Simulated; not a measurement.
Consider MoSe$_{2}$ in the 2H-MoS2 type structure (space group P6_3/mmc, No. 194; a = 3.3049 Å, c = 13.0914 Å; layered, stacked along the Cartesian z axis).

Level of theory: r2SCAN+rVV10 (plane waves to 500 eV, PAW, no spin-orbit coupling), earlier PAW set.

Before the change:

| Property | Value |
|---|---|
| Band gap | 0.98 eV |
| Valence-band top at Γ | 0.00, -0.98, -1.03 eV |
| Pressure | 0.00 GPa |
| Hole mass | 0.83, 0.83, 1.2 mₑ (at Γ) |

One thing is altered: an isotropic linear strain of −2.91 %; the atoms relax in the strained cell.

### Question
Estimate the effect on the band gap, valence-band top at Γ, pressure and hole mass.

### Answer
The band gap falls by 0.126 eV to 0.86 eV; the valence-band top at Γ (three highest levels, from the VBM) changes from 0.00, -0.98, -1.03 eV to 0.00, -0.84, -1.37 eV; the pressure (mean of the normal stresses, compression positive) goes from zero to 6.66 GPa; the hole mass (principal values) changes from 0.83, 0.83, 1.2 mₑ (at Γ) to 0.87, 0.87, 1.2 mₑ (at Γ).

Masses are band curvatures over ±0.01 Å⁻¹ around the edge. Stability against distortions was not tested.

The program is an electronic-structure code.
